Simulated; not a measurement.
```yaml
crystal:
  lattice:
    - [3.88779, 0.00000, 0.00000]
    - [-1.94390, 3.36693, 0.00000]
    - [0.00000, 0.00000, 39.46893]
  atoms:
    - { symbol: Al, position: [0.33333, 0.66667, 0.99928] }
    - { symbol: P, position: [0.33333, 0.66667, 0.05985] }
    - { symbol: Al, position: [0.66667, 0.33333, 0.08005] }
    - { symbol: P, position: [0.66667, 0.33333, 0.14068] }
    - { symbol: Al, position: [0.33333, 0.66667, 0.16092] }
    - { symbol: P, position: [0.33333, 0.66667, 0.22154] }
    - { symbol: Al, position: [0.66667, 0.33333, 0.24177] }
    - { symbol: P, position: [0.66667, 0.33333, 0.30240] }
    - { symbol: Al, position: [0.33333, 0.66667, 0.32263] }
    - { symbol: P, position: [0.33333, 0.66667, 0.38325] }
    - { symbol: Al, position: [0.66667, 0.33333, 0.40343] }
    - { symbol: P, position: [0.66667, 0.33333, 0.46409] }
    - { symbol: Ga, position: [0.33333, 0.66667, 0.48444] }
    - { symbol: As, position: [0.33333, 0.66667, 0.54740] }
    - { symbol: Ga, position: [0.66667, 0.33333, 0.57036] }
    - { symbol: As, position: [0.66667, 0.33333, 0.63319] }
    - { symbol: Ga, position: [0.33333, 0.66667, 0.65617] }
    - { symbol: As, position: [0.33333, 0.66667, 0.71902] }
    - { symbol: Ga, position: [0.66667, 0.33333, 0.74200] }
    - { symbol: As, position: [0.66667, 0.33333, 0.80485] }
    - { symbol: Ga, position: [0.33333, 0.66667, 0.82783] }
    - { symbol: As, position: [0.33333, 0.66667, 0.89066] }
    - { symbol: Ga, position: [0.66667, 0.33333, 0.91363] }
    - { symbol: As, position: [0.66667, 0.33333, 0.97638] }
```

Methods: PBE (plane waves to 420 eV, PAW); HSE06 (plane waves to 420 eV, PAW). Geometries and values that name no level are of the first. Scalar-relativistic, without spin–orbit coupling; PBE gaps are too small against experiment. Its k-point mesh 9×9×1, Fermi–Dirac width 0.01 eV. HSE06 ran on meshes of its own (6×6×3); its edges and gaps are taken over the mesh and over extra points off it, mostly where PBE has its edges.

Q: This cell holds two materials in layers. Name them, and give its gap and band alignment.

A: A (0001) superlattice of 6 layers of AlP and 6 of GaAs (both in the wurtzite type), in-plane lattice that of AlP; the cell holds Al6P6Ga6As6 (AlP and GaAs held in this type, which need not be the stable form). Offsets are the edge of GaAs less that of AlP.
```
Item                                                                                     Value
-----------------------------------------------------------------------  ---------------------
strain of bulk GaAs held on this lattice, in plane and along the normal  -4.00 %, then +1.51 %
PBE gap of the superlattice over the mesh and listed points off it                     0.81 eV
valence offset, GaAs less AlP (PBE)                                                   +1.12 eV
valence offset, GaAs less AlP (HSE06 edges on the PBE line-up)                        +1.20 eV
conduction offset, GaAs less AlP (HSE06 edges on the PBE line-up)                     -0.34 eV
alignment (HSE06 edges on the PBE line-up)                                 type I (straddling)
```
